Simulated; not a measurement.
WS2 on WS2 (WS2 trigonal-prismatic (1H)), space group P312.

The geometry comes from a PBE+D3(BJ) relaxation.

```yaml
crystal:
  lattice:
    - [8.35888, 0.00000, 0.00000]
    - [-4.17944, 7.23900, 0.00000]
    - [0.00000, 0.00000, 27.53000]
  atoms:
    - { symbol: S, position: [0.23800, 0.04728, 0.32737] }
    - { symbol: S, position: [0.38060, 0.47621, 0.32744] }
    - { symbol: S, position: [0.52379, 0.90438, 0.32744] }
    - { symbol: S, position: [0.66667, 0.33333, 0.32737] }
    - { symbol: S, position: [0.80928, 0.76200, 0.32737] }
    - { symbol: S, position: [0.95272, 0.19072, 0.32737] }
    - { symbol: S, position: [0.09562, 0.61940, 0.32744] }
    - { symbol: W, position: [0.19055, 0.23773, 0.38464] }
    - { symbol: W, position: [0.33333, 0.66667, 0.38484] }
    - { symbol: W, position: [0.47605, 0.09475, 0.38459] }
    - { symbol: W, position: [0.61870, 0.52395, 0.38459] }
    - { symbol: W, position: [0.76227, 0.95282, 0.38464] }
    - { symbol: W, position: [0.90525, 0.38130, 0.38459] }
    - { symbol: W, position: [0.04718, 0.80945, 0.38464] }
    - { symbol: S, position: [0.23795, 0.04679, 0.44186] }
    - { symbol: S, position: [0.38030, 0.47521, 0.44190] }
    - { symbol: S, position: [0.52479, 0.90509, 0.44190] }
    - { symbol: S, position: [0.66667, 0.33333, 0.44131] }
    - { symbol: S, position: [0.80884, 0.76205, 0.44186] }
    - { symbol: S, position: [0.95321, 0.19116, 0.44186] }
    - { symbol: S, position: [0.09491, 0.61970, 0.44190] }
    - { symbol: S, position: [0.95321, 0.76205, 0.55814] }
    - { symbol: S, position: [0.80884, 0.04679, 0.55814] }
    - { symbol: S, position: [0.09491, 0.47521, 0.55810] }
    - { symbol: S, position: [0.38030, 0.90509, 0.55810] }
    - { symbol: S, position: [0.23795, 0.19116, 0.55814] }
    - { symbol: S, position: [0.52479, 0.61970, 0.55810] }
    - { symbol: S, position: [0.66667, 0.33333, 0.55869] }
    - { symbol: W, position: [0.90525, 0.52395, 0.61541] }
    - { symbol: W, position: [0.76227, 0.80945, 0.61536] }
    - { symbol: W, position: [0.04718, 0.23773, 0.61536] }
    - { symbol: W, position: [0.33333, 0.66667, 0.61516] }
    - { symbol: W, position: [0.19055, 0.95282, 0.61536] }
    - { symbol: W, position: [0.47605, 0.38130, 0.61541] }
    - { symbol: W, position: [0.61870, 0.09475, 0.61541] }
    - { symbol: S, position: [0.95272, 0.76200, 0.67263] }
    - { symbol: S, position: [0.80928, 0.04728, 0.67263] }
    - { symbol: S, position: [0.09562, 0.47621, 0.67256] }
    - { symbol: S, position: [0.38060, 0.90438, 0.67256] }
    - { symbol: S, position: [0.23800, 0.19072, 0.67263] }
    - { symbol: S, position: [0.52379, 0.61940, 0.67256] }
    - { symbol: S, position: [0.66667, 0.33333, 0.67263] }
```

Computed with PBE+D3(BJ) with spin-orbit coupling (plane waves to 420 eV, PAW).  Its k-point mesh 4×4×1, Fermi–Dirac width 0.01 eV. A dipole correction is on.

Task: List the levels next to the gap at Γ of this cell's own (folded) zone, from the top of the valence band (the table ends after a fixed count of bands, which can cut a degenerate set).

Result: 
```tsv
band	E − E_v (eV)
v8	-0.980
v7	-0.980
v6	-0.972
v5	-0.972
v4	-0.626
v3	-0.626
v2	0.000
v1	0.000
c1	1.732
c2	1.732
c3	1.745
c4	1.745
c5	1.745
c6	1.745
c7	1.768
c8	1.768
```
